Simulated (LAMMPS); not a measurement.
Cu (fcc) at 1630 K and zero pressure, started from the crystal, with several potentials, in cells of their own sizes.

Models:
- EAM-type AlCu.adp: classical MD, pair style adp, file AlCu.adp (LAMMPS); Apostol and Mishin, Phys Rev B 83, 054116 (2011)
- EAM-type Cu_zhou.eam.alloy: classical MD, pair style eam/alloy, file Cu_zhou.eam.alloy (LAMMPS); Zhou et al, Acta Mater, 49, 4005 (2001)
- EAM-type universal-3 set of Foiles, Baskes and Daw: classical MD, pair style eam, the elements' _u3.eam files (universal-3 set of Foiles, Baskes and Daw) (LAMMPS); Foiles et al, Phys Rev B, 33, 7983 (1986)
- MEAM AlSiMgCuFe.meam: classical MD, pair style meam, file AlSiMgCuFe.meam (LAMMPS); Jelinek, Groh, Horstemeyer, Houze, Kim, Wagner, Moitra and Baskes, Phys Rev B, 85, 245102 (2012)
- MEAM library.meam-Cu: classical MD, pair style meam, file library.meam (library.meam-Cu) (LAMMPS); Baskes, Phys Rev B, 46, 2727-2742 (1992)

```json
[
 {"potential": "EAM-type AlCu.adp", "state": "liquid", "volume": "13.6 ± 0.1 Å³/atom", "first peak of g(r)": "2.49 Å, height 2.6", "coordination number": "12.8 (counted to 3.50 Å)", "self-diffusion coefficient of Cu (not corrected for cell size)": "(5.06 ± 0.08) × 10^-5 cm²/s", "mean phonon frequency": "4.4 THz", "rough cost (ms per atom and simulated ps)": "3 to 10"},
 {"potential": "EAM-type Cu_zhou.eam.alloy", "state": "liquid", "volume": "13.818 ± 0.003 Å³/atom", "first peak of g(r)": "2.48 Å, height 2.3", "coordination number": "12.7 (counted to 3.50 Å)", "self-diffusion coefficient of Cu (not corrected for cell size)": "(7.53 ± 0.10) × 10^-5 cm²/s", "mean phonon frequency": "3.7 THz", "rough cost (ms per atom and simulated ps)": "3 to 10"},
 {"potential": "EAM-type universal-3 set of Foiles, Baskes and Daw", "state": "liquid", "volume": "13.774 ± 0.002 Å³/atom", "first peak of g(r)": "2.47 Å, height 2.5", "coordination number": "12.8 (counted to 3.50 Å)", "self-diffusion coefficient of Cu (not corrected for cell size)": "(5.4 ± 0.1) × 10^-5 cm²/s", "mean phonon frequency": "4.1 THz", "rough cost (ms per atom and simulated ps)": "0.3 to 1"},
 {"potential": "MEAM AlSiMgCuFe.meam", "state": "liquid", "volume": "13.975 ± 0.002 Å³/atom", "first peak of g(r)": "2.47 Å, height 2.5", "coordination number": "11.5 (counted to 3.38 Å)", "self-diffusion coefficient of Cu (not corrected for cell size)": "(7.0 ± 0.2) × 10^-5 cm²/s", "mean phonon frequency": "4.1 THz", "rough cost (ms per atom and simulated ps)": "3 to 10"},
 {"potential": "MEAM library.meam-Cu", "state": "solid that has left the starting structure; no diffusion seen in 30 ps", "volume": "12.16 ± 0.06 Å³/atom", "first peak of g(r)": "2.53 Å, height 3.1", "coordination number": "14.0 (counted to 3.50 Å)", "self-diffusion coefficient of Cu (not corrected for cell size)": "-", "mean phonon frequency": "5.9 THz", "rough cost (ms per atom and simulated ps)": "3 to 10"}
]
```

Costs are rough: whole-run CPU time with set-up and analysis, from shared machines, in bands a factor of about three wide.

Caution (row EAM-type AlCu.adp): enthalpy drifts during the constant-pressure average: the crystal was still melting, so the volume shown mixes crystal and liquid and is too low for the liquid.

Caution (row MEAM library.meam-Cu): the cell was still changing its shape during the constant-pressure average, so the volume shown is not that of the final structure alone.

Caution: the potential MEAM library.meam-Cu is a first-neighbour MEAM set with a 4 Å cutoff, used here without a parameter file and away from the static properties it was fitted to.

States go by the mean squared displacement: a species diffuses where it passes 1.5 Å², still rises and gives D over 1e-6 cm²/s; a crystal has left its structure where atoms lie 0.35 Å off their sites on average or a cubic box changes its shape by 3 %, or the axial ratios of another lie 8 % off the starting cell's, which the potential's own relaxation can also do.

Errors of D are the spread over four groups of atoms in one short run; a floor of about 5 %, a picked value, is safer.

Errors shown are sampling errors alone.
